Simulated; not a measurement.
zinc blende AlN, (110) cell, strained to SiC +1.0% (AlN held in this type, which need not be the stable form; held in plane at the lattice of SiC strained by +1 %): strain +0.47 and +0.47 % in plane, -0.22 % along the normal after relaxing.

```xyz
4
Lattice="3.1280 0.0000 0.0000 0.0000 4.4236 0.0000 0.0000 0.0000 3.1067" Properties=species:S:1:pos:R:3 pbc="T T T"
Al     0.0000     0.0019     0.0000
N      1.5640     1.1040     0.0000
Al     1.5640     2.2137     1.5533
N      0.0000     3.3157     1.5533
```

Methods: PBE (plane waves to 420 eV, PAW); r2SCAN (plane waves to 500 eV, PAW); HSE06 (plane waves to 420 eV, PAW). Geometries and values that name no level are of the first. Spin–orbit coupling is left out; PBE gaps are too small against experiment. Its k-point mesh 10×7×10, Fermi–Dirac width 0.01 eV. HSE06 ran on meshes of its own (6×5×6); its edges and gaps are taken over the mesh and over extra points off it, mostly where PBE has its edges.

All levels ran on one geometry.

```tsv
level	mesh	gap (eV)	valence edge over the mean potential (eV)	conduction edge (eV)
PBE	10×7×10	3.27	3.42	6.69
r2SCAN	10×7×10	3.88	3.15	7.03
HSE06	6×5×6	___	___	___
```

Task: Complete the blanks.

Result: 
- HSE06, gap (eV): 4.49
- HSE06, valence edge over the mean potential (eV): 2.49
- HSE06, conduction edge (eV): 6.97
